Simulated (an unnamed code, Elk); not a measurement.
An Elk input for a self-consistent single point of LaTl (Pm-3m, 2 atoms in the cell) (DFT, LDA (PW92), all-electron FP-LAPW, Elk's shipped species files, APW+lo basis with extra local orbitals):

```
tasks
  0

xctype
  3

rgkmax
  8.0

gmaxvr
  14.0

nxlo
  2

lorbcnd
  .true.

lmaxi
  2

stype
  0

swidth
  0.00367493

scale
  7.506710263

avec
    1.0000000000    0.0000000000    0.0000000000
    0.0000000000    1.0000000000    0.0000000000
    0.0000000000    0.0000000000    1.0000000000

sppath
  'species/'

atoms
  2   : nspecies
  'La.in'   : spfname
  1   : natoms; atposl, bfcmt below
  0.0000000000  0.0000000000  0.0000000000    0.0 0.0 0.0
  'Tl.in'   : spfname
  1   : natoms; atposl, bfcmt below
  0.5000000000  0.5000000000  0.5000000000    0.0 0.0 0.0

ngridk
  8 8 8
```

Task: Give the unnamed-code input for the same structure, mesh, smearing and functional.

Result: This is the input that was run; spellings and numerical settings could be chosen otherwise.

Unnamed-code input:
```yaml
# LaTl
crystal:
  lattice:
    - [3.972380, 0.000000, 0.000000]
    - [0.000000, 3.972380, 0.000000]
    - [0.000000, 0.000000, 3.972380]
  atoms:
    - { symbol: La, position: [0.000000, 0.000000, 0.000000] }
    - { symbol: Tl, position: [0.500000, 0.500000, 0.500000] }
kpoints:
  mp_grid: { grid: [8, 8, 8] }
hamiltonian:
  xc: lda
  pseudopotentials: { paw: { folder: ./paw }, kind: paw }
scf:
  occupations: { method: gaussian, width: 0.1 }
output:
  forces: true
  eigenvalues: true
  stress: true
```

Basis, cutoffs, solver keys and any potentials are the target program's own. This input uses DFT, LDA (PW92), plane waves, PAW files made with PBE. LDA parametrisations can differ slightly between programs.

The starting cell comes from a database of computed structures (which also holds hypothetical and non-ambient phases and stackings), without a prior relaxation at this level.
